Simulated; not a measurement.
wurtzite CdS, (11-20) cell, strained to ZnS (held in plane at the lattice of ZnS): strain -8.37 and -7.66 % in plane, +9.95 % along the normal after relaxing.

```
CELL_PARAMETERS angstrom
      6.65977     0.00000     0.00000
      0.00000     6.30568     0.00000
      0.00000     0.00000     4.61389
ATOMIC_POSITIONS crystal
  Cd 0.98696 0.99008 0.00000
  S  0.04547 0.38592 0.00000
  Cd 0.67971 0.49008 0.00000
  S  0.62119 0.88592 0.00000
  Cd 0.48696 0.99008 0.50000
  S  0.54547 0.38592 0.50000
  Cd 0.17971 0.49008 0.50000
  S  0.12119 0.88592 0.50000
```

Levels used, each named beside its values: PBE (plane waves to 420 eV, PAW); HSE06 (plane waves to 420 eV, PAW). Geometries and values that name no level are of the first. Spin–orbit coupling is left out; PBE gaps are too small against experiment. Its k-point mesh 5×5×7, Fermi–Dirac width 0.01 eV. HSE06 ran on meshes of its own (3×3×5); its edges and gaps are taken over the mesh and over extra points off it, mostly where PBE has its edges.

All levels ran on one geometry.

```csv
level,mesh,gap (eV),valence edge over the mean potential (eV),conduction edge (eV)
PBE,5×5×7,1.11,1.49,2.59
HSE06,3×3×5,2.11,0.84,2.95
```
